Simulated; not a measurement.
The starting structures come from a database of crystals and need not be the phases stable at ambient conditions.

 Where the default PAW files enter, the runs use the earlier of the program's two default sets.

**Evanescent states of MgI$_{2}$ (P-3m1, CdI2 type, not sure to be the ambient phase, 3 atoms a cell, 33.5 Å³ an atom) along the normal of (001)**

Level of theory: r2SCAN (plane waves, PAW).

The gap is the functional's own, uncorrected, and κ follows it; spin-orbit coupling is left out. Mid-gap values are interpolated between the computed energies.

Energies count from the valence-band top; κ is the least over a 12×12 mesh across the current.

```
E (eV)     κ (1/Å)  where
------  ----------  -----
0.10         0.078      Γ
0.30         0.131      Γ
0.50         0.165      Γ
0.70         0.189      Γ
0.90         0.208      Γ
1.10    (withheld)      Γ
1.30    (withheld)      Γ
1.50    (withheld)      Γ
1.70    (withheld)      Γ
1.90    (withheld)      Γ
2.10    (withheld)      Γ
2.30    (withheld)      Γ
2.50    (withheld)      Γ
2.70    (withheld)      Γ
2.90    (withheld)      Γ
3.10    (withheld)      Γ
3.30         0.240      Γ
3.50         0.230      Γ
3.70         0.216      Γ
3.90         0.187  off Γ
4.10         0.096  off Γ
```

Problem. Complete the blanks.

Solution. 
- 1.10, κ (1/Å): 0.223
- 1.30, κ (1/Å): 0.235
- 1.50, κ (1/Å): 0.244
- 1.70, κ (1/Å): 0.252
- 1.90, κ (1/Å): 0.257
- 2.10, κ (1/Å): 0.260
- 2.30, κ (1/Å): 0.261
- 2.50, κ (1/Å): 0.261
- 2.70, κ (1/Å): 0.259
- 2.90, κ (1/Å): 0.255
- 3.10, κ (1/Å): 0.249
